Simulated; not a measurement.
**Effect of strain tensor (xx, yy, zz, yz, xz, xy) = (+0.76, −0.76, −0.28, −0.69, +0.25, +0.60) % on Rh**

The reference is Rh in the fcc (Cu type) structure (space group Fm-3m, No. 225; a = 3.8322 Å; relaxed with 0.1 eV smearing). Axes: x, y, z lie along the cube axes.

Modification: the symmetric strain tensor [0.0076 0.0060 0.0024; 0.0060 -0.0076 -0.0069; 0.0024 -0.0069 -0.0028], atoms relaxed at fixed cell.

All numbers come from PBE, PAW, 420 eV (no spin-orbit coupling), earlier PAW set. Settings: 29×29×29 k-points, 0.1 eV Fermi–Dirac smearing.

The volume per atom drops by 0.04 Å³ to 14.03 Å³ and the space group goes from Fm-3m (No. 225) to P-1 (No. 2). The shortest interatomic distance shrinks by 0.033 Å (2.710 Å → 2.677 Å) and the energy goes up by 4.2 meV/atom. The pressure (mean of the normal stresses, compression positive) goes from zero to 0.9 GPa and the band gap remains zero. The stress (xx, yy, zz, yz, xz, xy; compression positive) amounts to (-1.1, 2.5, 1.3, 2.7, -0.9, -2.2) GPa.

Final structure:

```
Rh
1.0
    0.01619     1.88839     1.89759
    1.93534    -0.00163     1.91541
    1.94214     1.91302    -0.00843
Rh
1
Direct
  0.00000   0.00000   0.00000
```

Cost of the whole job for the changed cell (relaxation, final SCF and bands): about 8 core-minutes (a rough figure).

No phonon test of stability was made. The final runs are not spin-polarised.
